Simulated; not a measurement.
## Element substitutions in MgO

The parent structure is MgO in the wurtzite structure (space group P6_3mc, No. 186; a cell from a computed database, its experimental status unchecked).

```
MgO
1.0
    3.30273     0.00000     0.00000
   -1.65136     2.86025     0.00000
    0.00000     0.00000     5.02087
Mg O
2 2
Direct
  0.33333   0.66667   0.00375
  0.66667   0.33333   0.50375
  0.33333   0.66667   0.40085
  0.66667   0.33333   0.90085
```

Each row replaces one element on all its sites; cell and atoms are relaxed.

Levels (PAW): PBEsol (420 eV, spin-orbit coupling left out); HSE06 (420 eV, no spin-orbit coupling).

Band gaps by level, all at the geometries relaxed with PBEsol:

| case | PBEsol | HSE06 |
|---|---|---|
| base | 3.36 eV | 5.09 eV |
| O → Se | 2.52 eV | 3.64 eV |
| Mg → Ca | 3.14 eV | 4.65 eV |

Single points use the geometry relaxed with PBEsol. Stability against distortions was not tested. For MgSe and CaO in this form, whether it has been made was not checked. CaO (to P6_3/mmc) changed shape or symmetry markedly on relaxing and may have left the parent's structure type. This is not the structure that MgSe has at room temperature and ambient pressure. This is not the structure that MgO has at room temperature and ambient pressure. This is not the structure that CaO has at room temperature and ambient pressure.
